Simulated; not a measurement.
Antifluorite K₂Te was calculated with r²SCANh (plane waves, PAW).

Run with plane-wave cutoff 520 eV, 6×6×6 k mesh, Fermi–Dirac smearing 0.01 eV, scalar-relativistic PAW data made under PBE.

The cell is scaled about its equilibrium volume:

```json
[
 {"V (Å³/atom)": "43.266", "P (GPa)": "0.82", "direct gap at Γ (eV)": "3.265", "smallest gap on the k mesh (eV)": "3.196"},
 {"V (Å³/atom)": "44.379", "P (GPa)": "0.39", "direct gap at Γ (eV)": "3.191", "smallest gap on the k mesh (eV)": "3.131"},
 {"V (Å³/atom)": "45.543", "P (GPa)": "0.00", "direct gap at Γ (eV)": "3.117", "smallest gap on the k mesh (eV)": "3.066"},
 {"V (Å³/atom)": "46.682", "P (GPa)": "-0.34", "direct gap at Γ (eV)": "3.048", "smallest gap on the k mesh (eV)": "3.005"},
 {"V (Å³/atom)": "47.820", "P (GPa)": "-0.63", "direct gap at Γ (eV)": "2.983", "smallest gap on the k mesh (eV)": "2.947"}
]
```

The fundamental gap (3.07 eV at the equilibrium volume, on the SCF mesh) lies elsewhere than Γ–Γ.

Note: the relaxation could not lower the start's symmetry, so the cell can be a saddle point above a distorted one.

Spin–orbit coupling is not included; with these elements it can move the gap by several tenths of an eV or more.
